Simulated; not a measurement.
**A computed series for TiC: alloy series**

Base system: TiC in the rock salt structure (space group Fm-3m, No. 225).

```
CELL_PARAMETERS angstrom
      0.00000     2.16425     2.16425
      2.16425     0.00000     2.16425
      2.16425     2.16425     0.00000
ATOMIC_POSITIONS crystal
  C  0.00000 0.00000 0.00000
  Ti 0.50000 0.50000 0.50000
```

The other end (x = 1) is TiOs in the rock salt structure (space group Fm-3m, No. 225; a hypothetical phase, not in the database extracts checked): 16.46 Å³/atom, gap zero; this end may not be an ambient phase.

Os replaces a fraction x of C; each row is one arrangement (x, atoms in the cell, starting space group or random), fully relaxed.

All numbers come from r2SCAN (PAW, no SOC), earlier PAW set.

Candidates:
(a) x(Os) = 0.667, 6 atoms, Immm
(b) x(Os) = 0.5, 4 atoms, R-3m
(c) x(Os) = 0.5, 8 atoms, I4_1/amd

Notes on the quantities. mixing energy: to 0.01 eV only: unlike meshes or grids; against an end that may be hypothetical.

### Question
Order them by mixing energy, lowest first.

### Answer
(b) x(Os) = 0.5, 4 atoms, R-3m (-0.35 eV/atom), (a) x(Os) = 0.667, 6 atoms, Immm (-0.33 eV/atom), (c) x(Os) = 0.5, 8 atoms, I4_1/amd (+0.40 eV/atom)

These are small ordered cells, not random alloys; other orderings at the same x differ. With Os present, leaving out spin-orbit coupling can change the band edges. No phonon test of stability was made. All final runs are without spin polarisation. Under x(Os) = 0.667, 6 atoms, Immm and x(Os) = 0.5, 4 atoms, R-3m the cell changed shape so far that it is another structure.
